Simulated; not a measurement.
Start of a relaxation of rock-salt TaN (1 1 1) on wurtzite ZnO (1 0 0) (film strained to the substrate, started from cuts of the bulks and a machine-learned relaxation; slabs Zn10O10 and N8Ta8, which can lie off the formulas), prepared with a machine-learned potential:

```yaml
crystal:
  lattice:
    - [5.29379, 0.00000, -0.02620]
    - [0.00000, 3.27949, 0.08728]
    - [2.07176, 0.99671, 26.66182]
  atoms:
    - { symbol: Zn, position: [0.43453, 0.46391, 0.03501] }
    - { symbol: Zn, position: [0.93638, 0.38418, 0.10792] }
    - { symbol: O, position: [0.83538, 0.48147, 0.03827] }
    - { symbol: O, position: [0.31320, 0.38239, 0.10890] }
    - { symbol: Zn, position: [0.42532, 0.86351, 0.14399] }
    - { symbol: Zn, position: [0.89799, 0.81759, 0.21579] }
    - { symbol: O, position: [0.80408, 0.86735, 0.14372] }
    - { symbol: O, position: [0.27775, 0.81285, 0.21473] }
    - { symbol: Zn, position: [0.38335, 0.29344, 0.25197] }
    - { symbol: Zn, position: [0.85435, 0.26299, 0.32310] }
    - { symbol: O, position: [0.76330, 0.29972, 0.25055] }
    - { symbol: O, position: [0.23386, 0.23995, 0.32188] }
    - { symbol: Zn, position: [0.33724, 0.71957, 0.35978] }
    - { symbol: Zn, position: [0.81156, 0.72223, 0.42910] }
    - { symbol: O, position: [0.71791, 0.74534, 0.35779] }
    - { symbol: O, position: [0.18887, 0.61462, 0.42913] }
    - { symbol: Zn, position: [0.30282, 0.07546, 0.46991] }
    - { symbol: Zn, position: [0.88795, 0.37256, 0.52414] }
    - { symbol: O, position: [0.67205, 0.20327, 0.46699] }
    - { symbol: O, position: [0.06697, 0.87087, 0.52948] }
    - { symbol: N, position: [0.63011, 0.74969, 0.64329] }
    - { symbol: N, position: [0.12917, 0.26130, 0.64383] }
    - { symbol: N, position: [0.27312, 0.71295, 0.72905] }
    - { symbol: N, position: [0.75777, 0.19698, 0.72776] }
    - { symbol: N, position: [0.92383, 0.65874, 0.82350] }
    - { symbol: N, position: [0.38977, 0.13163, 0.81921] }
    - { symbol: N, position: [0.58020, 0.59100, 0.91685] }
    - { symbol: N, position: [0.04128, 0.07328, 0.91456] }
    - { symbol: Ta, position: [0.46311, 0.23225, 0.67454] }
    - { symbol: Ta, position: [0.96463, 0.75229, 0.67548] }
    - { symbol: Ta, position: [0.07067, 0.20938, 0.77252] }
    - { symbol: Ta, position: [0.59654, 0.65093, 0.77823] }
    - { symbol: Ta, position: [0.72026, 0.12439, 0.86582] }
    - { symbol: Ta, position: [0.24255, 0.60158, 0.87019] }
    - { symbol: Ta, position: [0.36961, 0.05772, 0.95526] }
    - { symbol: Ta, position: [0.89664, 0.53587, 0.96613] }
```

Computed with PBE (plane waves to 420 eV, PAW). No spin–orbit coupling; the runs are not spin-polarised. Its k-point mesh 6×9×1, Fermi–Dirac width 0.05 eV.

Held fixed: cell quantities a, b, gamma; free forces relaxed under 0.04 eV/Å.

What does it relax into, and how much energy is released?

The energy falls by 0.810 eV, and the end has space group P1.

```yaml
crystal:
  lattice:
    - [5.29371, 0.00041, -0.03970]
    - [0.00016, 3.27872, 0.11255]
    - [2.00358, 1.20308, 26.62120]
  atoms:
    - { symbol: Zn, position: [0.37667, 0.47201, 0.03501] }
    - { symbol: Zn, position: [0.92098, 0.42894, 0.11310] }
    - { symbol: O, position: [0.85570, 0.48005, 0.04105] }
    - { symbol: O, position: [0.30323, 0.43035, 0.10763] }
    - { symbol: Zn, position: [0.41100, 0.90654, 0.14452] }
    - { symbol: Zn, position: [0.88443, 0.86123, 0.21845] }
    - { symbol: O, position: [0.78798, 0.90763, 0.14630] }
    - { symbol: O, position: [0.26406, 0.85658, 0.21509] }
    - { symbol: Zn, position: [0.37025, 0.33231, 0.25226] }
    - { symbol: Zn, position: [0.84434, 0.29907, 0.32462] }
    - { symbol: O, position: [0.74931, 0.33953, 0.25255] }
    - { symbol: O, position: [0.22328, 0.27414, 0.32256] }
    - { symbol: Zn, position: [0.32844, 0.74878, 0.35987] }
    - { symbol: Zn, position: [0.80377, 0.76473, 0.43069] }
    - { symbol: O, position: [0.70870, 0.77809, 0.35936] }
    - { symbol: O, position: [0.18136, 0.65586, 0.42959] }
    - { symbol: Zn, position: [0.29959, 0.11267, 0.46916] }
    - { symbol: Zn, position: [0.89822, 0.41590, 0.52434] }
    - { symbol: O, position: [0.66425, 0.24215, 0.46858] }
    - { symbol: O, position: [0.06904, 0.91262, 0.52984] }
    - { symbol: N, position: [0.64180, 0.65888, 0.63801] }
    - { symbol: N, position: [0.14146, 0.18138, 0.64233] }
    - { symbol: N, position: [0.28371, 0.70352, 0.72746] }
    - { symbol: N, position: [0.76045, 0.13121, 0.72365] }
    - { symbol: N, position: [0.93482, 0.65657, 0.82240] }
    - { symbol: N, position: [0.41003, 0.08958, 0.81932] }
    - { symbol: N, position: [0.59418, 0.57420, 0.91395] }
    - { symbol: N, position: [0.04921, 0.04586, 0.91481] }
    - { symbol: Ta, position: [0.48322, 0.11208, 0.66870] }
    - { symbol: Ta, position: [0.98009, 0.62522, 0.67768] }
    - { symbol: Ta, position: [0.07895, 0.19017, 0.77144] }
    - { symbol: Ta, position: [0.61361, 0.60731, 0.77327] }
    - { symbol: Ta, position: [0.74722, 0.12205, 0.86649] }
    - { symbol: Ta, position: [0.25330, 0.56285, 0.87018] }
    - { symbol: Ta, position: [0.39771, 0.03554, 0.95159] }
    - { symbol: Ta, position: [0.87974, 0.51761, 0.97252] }
```
